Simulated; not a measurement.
## TaN, alloy series

Take TaN in the rock salt structure (space group Fm-3m, No. 225; a = 4.376 Å) as the base.

The other end (x = 1) is NbN in the rock salt structure (space group Fm-3m, No. 225): 10.50 Å³/atom, gap zero.

Nb replaces a fraction x of Ta; each row is one arrangement (x, atoms in the cell, starting space group or random), fully relaxed.

Level of theory: PBEsol, PAW, cutoff 420 eV, no SOC.

Notes on the quantities. mixing energy: to 0.01 eV only: unlike meshes or grids.

```tsv
change	shortest interatomic distance	mixing energy
base	4.134 bohr	–
x(Nb) = 0.333, 6 atoms, I4/mmm	4.022 bohr	-0.01 eV/atom
x(Nb) = 0.5, 8 atoms, P4/nmm	4.115 bohr	-0.05 eV/atom
x(Nb) = 0.667, 6 atoms, I4/mmm	4.050 bohr	-0.01 eV/atom
x(Nb) = 0.75, 8 atoms, R-3m	4.097 bohr	-0.01 eV/atom
```

These are small ordered cells, not random alloys; other orderings at the same x differ. The two ends are held in ideal rock salt by symmetry, while the atoms of the mixed cells can leave their ideal sites; at x = 0.5 the nitrogen layers move together in pairs. The negative mixing energies therefore include the gain from this distortion and don't show by themselves that Ta and Nb favour mixing. No phonon test of stability was made. All final runs are without spin polarisation. This is not the structure that TaN has at room temperature and ambient pressure.
